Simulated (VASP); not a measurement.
TaC: energy against the displacement of an atom

TaC (rock salt, Fm-3m, 10.804 Å³/atom and stress up to 0.06 GPa in the relaxed cell, cube axes along x, y and z) under a displacement u of the C atom at (2.211, 2.211, 2.211) Å, the only C in the two-atom cell, and of all its periodic images, along (0, 0, 1). LDA in VASP (plane waves, PAW), 600 eV, 18×18×18 Γ-centred mesh, Methfessel-Paxton smearing 0.10 eV; the cell and the other atoms are held.

Here q stands for square of the displacement and y for E less E0.

| square of the displacement (Å²) | E less E0 (meV/cell) |
|---|---|
| 0.0000 | 0.0 |
| 0.0004 | 2.7 |
| 0.0016 | 10.6 |
| 0.0049 | 32.5 |
| 0.0324 | ? |

Using a straight line, estimate the missing y at q = 0.0324 from the other rows, showing the fit.

Means: q 0.0017250, y 11.45. About the means, the sum of products is 0.098285 and the sum of squares of q is 1.4827e-5; the slope is their ratio. Least squares gives y = 0.02 + 6629·q. Residuals (row less fit): -0.02, 0.03, -0.03, 0.00; standard error 0.03 (degrees of freedom: 2). By symmetry the energy is the same for u and −u. Twice the slope is the force constant of this zone-centre displacement, 13.26 ± 0.02 eV/Å². At the withheld row, y = 0.02 + 6629 × 0.0324 = 214.80 meV/cell. The calculation gives 217.6 meV/cell, 2.80 meV/cell above the prediction (1.3 % of the range of y in the table). The row lies outside the fitted rows, so this is an extrapolation. The scatter of the fitted rows lies at the last printed digit.

A polynomial of degree 2 through the 6 other runs of the series gives 213.4 there. In a metal these values are sensitive to mesh and smearing; energies are taken to zero smearing, stresses follow the free energy. For TaC: the electron count is odd and the run is not spin-polarised, which forces a metal. Rows are the converged runs of the series near zero and its far end, less any whose ions stayed unrelaxed beside relaxed ones; series whose fitted rows scatter by over a few per cent of the range, as at a crossing or softening among them, aren't shown in this form. Most that stay on the fit to the last digits aren't either.
